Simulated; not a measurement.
The reference is ZrSe$_{2}$ in the CdI2 type structure (space group P-3m1, No. 164; a = 3.6600 Å, c = 5.8409 Å; layered, stacked along the Cartesian z axis; relaxed with 0.1 eV smearing). Axes: x lies along a and z along c of the hexagonal cell.

Computed with PBEsol-D3(BJ) (PAW, no SOC), earlier PAW set.

For the base:

* **Pressure**: 0.0 GPa
* **Band gap**: zero

Now apply this change: uniaxial strain ε_xx = +3.50 %, all other strain components held at zero; the atoms relax in the strained cell.

Question: What does the calculation give for the pressure, energy relative to the base, largest internal atomic displacement and band gap after the change?

Answer: The pressure (mean of the normal stresses, compression positive) goes from zero to -1.7 GPa; the energy rises by 9.5 meV/atom; the largest internal atomic displacement comes out as 0.034 Å; the band gap remains zero.

Stability against distortions was not tested. The final runs are not spin-polarised. A zero or small gap of ZrSe2 can be the functional's error rather than a property of the material.
